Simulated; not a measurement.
ZrCl2 (R3m, No. 160) was calculated with r²SCAN (plane waves, PAW).

Run with plane-wave cutoff 500 eV, 14×14×14 k mesh, Fermi–Dirac smearing 0.05 eV, scalar-relativistic PAW data made under PBE.

Cell (relaxed at this level):

```cif
data_Cl2Zr
_chemical_formula_sum 'Zr1 Cl2'
_space_group_name_H-M_alt 'P 1'
_space_group_IT_number 1
_cell_length_a 7.02090
_cell_length_b 7.02090
_cell_length_c 7.02090
_cell_angle_alpha 28.066
_cell_angle_beta 28.066
_cell_angle_gamma 28.066
loop_
_space_group_symop_operation_xyz
  'x, y, z'
loop_
_atom_site_label
_atom_site_type_symbol
_atom_site_fract_x
_atom_site_fract_y
_atom_site_fract_z
_atom_site_occupancy
Zr1 Zr 0.00008 0.00008 0.00008 1
Cl1 Cl 0.41804 0.41804 0.41804 1
Cl2 Cl 0.24878 0.24878 0.24878 1
```

Problem. Estimate the band gap that the calculation returns.

Solution. 
- band gap: 1.14 eV (on the SCF k mesh)

Note: the volume lies 6 % above that of the published cell; the cell has widely spaced layers and the level no dispersion term, so their spacing and the moduli can rest on weak binding.

Spin–orbit coupling is not included.

Static lattice: no zero-point or thermal effects.

It cost very roughly 11 core-minutes of CPU time.
